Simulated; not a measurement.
**PbSe (rock salt type) under epitaxial strain on (110)**

In-plane vectors held, the normal and the atoms relaxed at PBE; strains carry about 0.1 % of mesh error. Materials are held in the type named, stable or not.

Levels used, each named beside its values: PBE (plane waves to 420 eV, PAW); r2SCAN (plane waves to 500 eV, PAW); PBE with spin-orbit coupling (plane waves to 420 eV, PAW); HSE06 (plane waves to 420 eV, PAW); HSE06 with spin-orbit coupling (plane waves to 420 eV, PAW). Geometries and values that name no level are of the first. Values not marked SOC have no spin–orbit coupling. HSE06 ran on meshes of its own (5×4×5, 4×3×4, 5×3×5, 4×3×5); its edges and gaps are taken over the mesh and over extra points off it, mostly where PBE has its edges.

| in-plane lattice of | strain a1 (%) | strain a2 (%) | strain along the normal (%) | PBE gap (eV) | HSE06 gap (eV) | HSE06+SOC gap (eV) |
|---|---|---|---|---|---|---|
| CaSe | -4.18 | -4.18 | +3.32 | 0.00 | 0.21 | – |
| PbS | -3.34 | -3.41 | +2.63 | 0.00 | 0.36 | 0.00 |
| KCl | +2.62 | +2.62 | … | … | 0.74 | 0.18 |
| PbTe | +5.66 | +5.65 | -3.73 | 0.18 | 0.58 | 0.04 |

Q: What belongs in the gaps?

A: 
- KCl, strain along the normal (%): -1.81
- KCl, PBE gap (eV): 0.33
